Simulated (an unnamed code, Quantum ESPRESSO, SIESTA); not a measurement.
## Co₃Sn₂S₂ (R-3m, 7 atoms in the cell) computed with different codes at matched settings

Self-consistent single point.

```xyz
7
Lattice="2.6812 1.5480 4.3392 -2.6812 1.5480 4.3392 0.0000 -3.0960 4.3392" Properties=species:S:1:pos:R:3 pbc="T T T"
Co     1.3406     0.7740     2.1696
Co    -1.3406     0.7740     2.1696
Co     0.0000    -1.5480     2.1696
Sn     0.0000     0.0000     6.5087
Sn     0.0000     0.0000     0.0000
S      0.0000     0.0000     9.3665
S      0.0000     0.0000     3.6509
```
Moments meant for the start (each program seeds them in its own way; μB, in the order of the atoms Co Co Co Sn Sn S S): 3.0 3.0 3.0 0.0 0.0 0.0 0.0.

Shared settings, as the unnamed code writes them: kpoints.mp_grid.grid = 6 6 6; scf.occupations.method = fermi_dirac; scf.occupations.width = 0.136 eV. Potentials and cutoffs stand in the table.

| code | model | pressure (GPa) | largest force (eV/Å) | cutoff |
|---|---|---|---|---|
| SIESTA | LDA PW92, numerical atomic orbitals DZP, PseudoDojo LDA standard norm-conserving potentials (rewritten from UPF to PSML) | -7.16 | 0.065 | grid 300 Ry |
| Quantum ESPRESSO | LDA (PZ), PSlibrary PAW (LDA) pseudopotentials | -7.40 | 0.233 | 55 Ry |
| unnamed code | LDA (PW92), PAW files made with PBE | -7.07 | 0.304 | default |

On the unnamed code's run: the starting moments vanished: the run ended non-magnetic, which need not be the lowest state. The program warned that a starting moment was not kept.

The spread over the programs that give each value: pressure within 0.33 GPa; largest force within 0.239 eV/Å.

SIESTA uses small atom-centred bases, whose incompleteness enters pressures, forces and empty levels differently from a plane-wave cutoff. The unnamed code's pressure is given at a fixed set of plane waves, as the other plane-wave codes print theirs; with its correction for the finite basis it is -7.01 GPa. The same LDA comes in different parametrisations, which differ slightly. In the force vectors, SIESTA (by 0.203) lies more than 0.08 eV/Å from the median of the plane-wave programs.

On the base mesh (4 4 4) the same programs gave: the unnamed code pressure -7.07 GPa; Quantum ESPRESSO pressure -7.41 GPa; SIESTA pressure -7.16 GPa.

The starting cell comes from a database of computed structures (which also holds hypothetical and non-ambient phases and stackings), without a prior relaxation at this level.

Keys are those of the unnamed code.
